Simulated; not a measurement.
# How the bulk modulus B0 of Si (P6₃/mmc, No. 194, 4 atoms in the cell; start mp-165; another form than the element's usual one) moves with the method

No measured value is used here.

```json
[
 {"level (code)": "LDA", "value (GPa)": "96.7", "cell (Å³/atom)": "19.68"},
 {"level (code)": "PBEsol", "value (GPa)": "[?]", "cell (Å³/atom)": "20.03"},
 {"level (code)": "r²SCAN", "value (GPa)": "97.0", "cell (Å³/atom)": "20.16"}
]
```

Complete the blanks.


- PBEsol, value (GPa): 93.9

LDA, PBEsol, r²SCAN: the bulk modulus is −V dP/dV from two relaxed cells at ±2 % in volume. LDA, PBEsol, r²SCAN: the relaxation could not lower the start's symmetry, so the cell can be a saddle point above a distorted one. Each level is taken at its own relaxed cell. Cutoffs differ between the levels. The program's density-functional and Hartree–Fock values are scalar-relativistic unless marked +SOC, with PAW data made under PBE.

A start named mp-… is a Materials Project structure, which need not be a measured phase.
